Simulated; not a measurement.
## By hand: formation energy of the neutral V_C in TaC (rock salt, Fm-3m)

This concerns the formation energy of the neutral V_C in TaC (rock salt, Fm-3m). Reaction: 8 TaC (rock salt) → cell A + C (graphite).

A: a supercell of 16 sites of TaC (rock salt, Fm-3m) with one empty C site amid 6 Ta; spin state with PBE: run without spin.

Method: PAW, neutral cells at 0 K with nuclei at rest, on structures from PBE+D3(BJ). The program runs with its PAW set soft_1. Other levels take these structures. The lattices are those relaxed with PBE+D3(BJ), so at other levels the solids can be strained. Space groups of crystals are read within 0.01 Å. Spin-orbit coupling is left out. The cell is small for its defects, so this is an ordered compound on the host's lattice rather than an isolated defect. The value holds for the reservoirs listed; other chemical potentials shift it. Cell A has symmetry Fm-3m within 0.02 Å and got no random move, so less symmetric positions, which may lie lower, weren't tried.

Total energies of the cells in eV, at zero smearing width. They compare only within one column; the weights balance every element.

```
cell             atoms  weight     r2SCAN+D4
---------------  -----  ------  ------------
A: TaC:V_C          15      +1  -81334.75173
C (graphite)         4    +1/4   -1006.95900
TaC (rock salt)     16      −1  -81587.38580
```

r2SCAN+D4: (-81334.75173) + 1/4 × (-1006.95900) − (-81587.38580) = 0.894 eV.

What follows from the r2SCAN+D4 value: The value above is the C-rich limit, with C (graphite) as reservoir. The host forms with -0.71 eV/atom at this level, so before it gives way to its other element Δμ(C) can go down to -0.71 × 2 = -1.42 eV (other compounds may narrow the range). The defect releases 1 C, so the C-poor limit is 0.89 + 1 × (-1.42) = -0.53 eV. The negative sign means that full TaC isn't stable at that limit: it would lose carbon to form vacancies once Δμ(C) falls below -0.89 eV, so the limit can't be reached with a nearly perfect host.

With the reservoirs of the reaction as written, and without entropy terms or charged states, the share of sites that hold the defect in equilibrium is exp(−0.89 eV/k_BT) = 3.3×10^-5 at 1000 K.
